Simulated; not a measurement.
Slab thickness and the (110) surface of silicon: the same face, mesh and vacuum, all atoms relaxed in the 1x1 cell under the symmetry of the ideal cut; the real face may buckle or reconstruct.

Calculation: PBE (plane waves to 420 eV, PAW).

```tsv
atoms	thickness (Å)	γ (J/m²)	ionisation potential, top face (eV)	rough cost
8	5.4	___	___	around 40 core-seconds (rough)
10	7.5	___	___	around 50 core-seconds (rough)
12	9.2	1.74	4.98	roughly 80 core-seconds
14	11.2	1.75	4.99	about 2.4 core-minutes (a rough figure)
16	13.1	1.75	4.98	very roughly 110 core-seconds
18	15.1	1.76	5.00	around 2.3 core-minutes (rough)
22	18.9	1.76	___	around 3 core-minutes (rough)
```

Some entries are withheld; supply them.


- 8, γ (J/m²): 1.69
- 8, ionisation potential, top face (eV): 5.01
- 10, γ (J/m²): 1.71
- 10, ionisation potential, top face (eV): 4.95
- 22, ionisation potential, top face (eV): 5.02
